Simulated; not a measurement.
The parent structure is KTaO3 in the cubic perovskite structure (space group Pm-3m, No. 221; a = 4.024 Å). Axes: x, y, z lie along the cube axes.

Calculations: PBE (PAW; 420 eV plane waves; no spin-orbit coupling).

Now apply this change: a pure shear with ε_xy = ε_yx = 0.0167, atoms relaxed at fixed cell.

Q: Predict the stress tensor and what it implies for the stiffness.

A: Stress of the strained cell less that of the base (GPa, compression positive):
```
   0.05   -3.30    0.00
  -3.30    0.05    0.00
   0.00    0.00    0.03
```

Then −Δσ/γ with γ = 2ε = 0.0334 gives secant stiffness values (nonlinear terms included at this strain): C66 ≈ 99 GPa.

As a check, the harmonic strain energy −½ V₀ Δσ:ε is 4.5 meV/atom; the computed energy rise is 4.5 meV/atom.

Stability against distortions was not tested.
